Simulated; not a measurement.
**Pressure series in Fe4N**

Consider Fe4N (space group Pm-3m, No. 221; a = 3.6895 Å; ferromagnetic, with 7.71 μB per cell at zero pressure: 2.97 μB on the corner Fe and 1.49 μB on each face-centre Fe; a cell from a computed database, its experimental status unchecked).

Cell and atoms are relaxed at each pressure.

Level of theory: PBEsol, no spin-orbit coupling.

```tsv
pressure (GPa)	volume per atom (Å³/atom)
-1	10.103
0	10.045
0.3	10.028
0.7	?
1.5	9.965
3	9.895
5	9.809
7.5	9.708
10	9.614
```

**Question.** Fit the third-order Birch–Murnaghan form P(V) = (3B₀/2)[(V₀/V)^(7/3) − (V₀/V)^(5/3)]·[1 + (3/4)(B₀′ − 4)((V₀/V)^(2/3) − 1)] (squares taken in P) to the rows shown and predict the withheld row.

**Answer.** Least squares on the printed values gives V₀ = 10.045 Å³/atom, B₀ = 186 GPa, B₀′ = 9.6; this predicts 10.008 Å³/atom, and the run gives 10.006 Å³/atom, 0.002 lower.

The magnetic state is the one reached from the starting moments, and no other was compared. Its face-centre moments and its cell are smaller than those measured for Fe4N, so the fitted B₀ and the unusually large B₀′ describe this computed state and needn't hold for the real material. Load acts through the strain it causes; cell and atoms are relaxed under it. Stability against distortions was not tested. No other phases were tried under pressure.
